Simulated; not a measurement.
Defect migration in zinc-blende InP: Si-vacancy pair (Si on one host In site, one In site vacant), charge state -2. The step: one In atom jumps into the vacancy from a nearby In site (Si-vacancy distance between ideal sites 4.21 → 7.30 Å); the atom moves 4.07 Å along (0.48, -0.01, -0.48) of the unit cell; the moving atom starts with neighbours P at 2.54, 2 P at 2.61, P at 2.62 Å and ends with P at 2.56, P at 2.60, P at 2.60, P at 2.69 Å. A PBE band (plane-wave PAW, one k-point at (0.250, 0.250, 0.250), 64 host sites, 44 SCF runs with any check of the saddle's order, static, no finite-size correction) gives a forward barrier of 1.85 eV. The saddle point's order was not checked. The charge state is imposed; whether it is stable for some Fermi level was not computed. Forms of the defect that were not tried may lie lower.

Single points at the band's start and saddle point can refine it. Rough cost of one point, in units of the band's mean SCF on the same machine:

```json
[
 {"Level": "PBE, a 2×2×2 k-point mesh shifted by half a step", "Cost of one point": "about 4"},
 {"Level": "r2SCAN at 500 eV, one k-point at (0.250, 0.250, 0.250)", "Cost of one point": "about 3"}
]
```

Problem. Which of these move the barrier by more than 0.1 eV, and how far does each move it?

Solution. PBE, a 2×2×2 k-point mesh shifted by half a step: +0.02 eV; r2SCAN at 500 eV, one k-point at (0.250, 0.250, 0.250): +0.18 eV. Each functional is compared with PBE at the same k-points.

The program is a quantum-chemistry and plane-wave code.
